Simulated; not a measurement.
Defect: Se vacancy in monolayer InSe, neutral cell. The step: one Se atom jumps into the vacancy from a nearby Se site; the atom moves 3.88 Å along (0.95, 0.00, 0.00) of the unit cell; the moving atom starts with neighbours In at 2.68, In at 2.71, In at 2.72 Å and ends with In at 2.68, In at 2.71, In at 2.72 Å. A PBE band (plane-wave PAW, the Γ point alone, 36 host sites, 51 SCF runs with any check of the saddle's order, static, no finite-size correction) gives a forward barrier of 1.06 eV. The saddle point's order was not checked, and it lies on a symmetry element of the cell, where a band can be held. The charge state is imposed; whether it is stable for some Fermi level was not computed. Forms of the defect that were not tried may lie lower.

Single points at the band's start and saddle point can refine it. Rough cost of one point, in units of the band's mean SCF on the same machine:

```csv
Level,Cost of one point
"PBE, a 2×2×1 k-point mesh through Γ",about 4
"r2SCAN at 500 eV, the Γ point alone",about 4
```

Which of these move the barrier by more than 0.1 eV, and how far does each move it?

PBE, a 2×2×1 k-point mesh through Γ: +0.33 eV; r2SCAN at 500 eV, the Γ point alone: +0.24 eV. Each functional is compared with PBE at the same k-points.

The program is a first-principles code.
